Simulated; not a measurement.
Start from HgTe in the zinc blende structure (space group F-43m, No. 216; a = 6.4350 Å). Axes: x, y, z lie along the cube axes.

All numbers come from LDA, no spin-orbit coupling.

Before the change:

```
Property                        Result
-----------------------------  -------
Pressure                       0.0 GPa
Shortest interatomic distance  2.786 Å
Band gap                          zero
```

Modification: uniaxial strain ε_zz = −1.50 %, all other strain components held at zero, atoms relaxed at fixed cell.

Question: What does the calculation give for the energy relative to the base, pressure, shortest interatomic distance and band gap after the change?

Answer: The energy goes up by 1.4 meV/atom; the pressure (mean of the normal stresses, compression positive) goes from zero to 0.7 GPa; the shortest interatomic distance falls by 0.0139 Å to 2.773 Å; the strain splits the levels that touch at Γ in the cubic crystal by about 0.05 eV, but no full band gap opens: without spin-orbit coupling, bands of different symmetry still cross close to Γ along x and y.

Spin-orbit coupling, missing from the scalar runs, can matter with Hg and Te. No phonon test of stability was made. All final runs are without spin polarisation. Unstrained HgTe is a zero-gap semimetal in experiment too: cubic symmetry makes the bands touch at Γ.
